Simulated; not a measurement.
Phonon-limited resistivity of Pb (Fm-3m) against temperature in μΩ·cm, PBEsol, DFPT electron-phonon coupling, linearised Boltzmann equation run with an electronic-structure code, harmonic crystal at a fixed cell.

| T | ρ |
|---|---|
| 50 K | 1.61 |
| 77 K | 2.75 |
| 100 K | … |
| 150 K | … |
| 200 K | 7.63 |
| 250 K | 9.57 |
| 273 K | 10.5 |
| 300 K | 11.5 |
| 350 K | … |
| 400 K | 15.4 |

Task: What belongs in the gaps?

Result: 
- 100 K, ρ: 3.69
- 150 K, ρ: 5.67
- 350 K, ρ: 13.4

A metal at this level (no band gap). Only scattering by harmonic phonons is included (no impurities, grain boundaries, electron-electron scattering or thermal expansion). Spin-orbit coupling is left out, which matters with elements this heavy. The run warned that the eigensolver left some states short of its tolerance. Halving the electron mesh (28x28x28) moves the resistivity by up to 2 %. Smearing 0.20 eV; phonons on a 5x5x5 q mesh, which this run doesn't test and which matters most at low temperature.
